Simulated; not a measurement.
Given:

```
AlSb
1.0
    0.05537     3.11951     3.11951
    3.11951     0.05537     3.11951
    3.11951     3.11951     0.05537
Al Sb
1 1
Direct
  0.99873   0.99873   0.99873
  0.75127   0.75127   0.75127
```

Method: PBEsol with spin-orbit coupling, rigid bands (plane waves, PAW). Condition of this run: uniaxial stress along [111] of -2 GPa (compression positive) (the target of the relaxation). Cell: cell and atoms relaxed with PBEsol, then loaded as said.

**Question.** Predict the hole conductivity mass (n e² τ/σ) at 300 K along a cubic axis (x, y or z), with σ the diagonal element of the conductivity tensor. How does [111] compare?

**Answer.** 0.28 mₑ along x, y and z alike. The tensor isn't isotropic: holes are heavier along [111] and lighter across it.

**Question.** What conductivity effective mass do dilute electrons have at 300 K, again along a cubic axis?

**Answer.** 0.34 mₑ along x, y and z alike. Electrons are lighter along [111] and heavier across it.

**Question.** And the band gap?

**Answer.** 0.84 eV at this level; semilocal functionals usually fall short of the measured gap.

Rigid bands, one relaxation time for all states, no polarons.
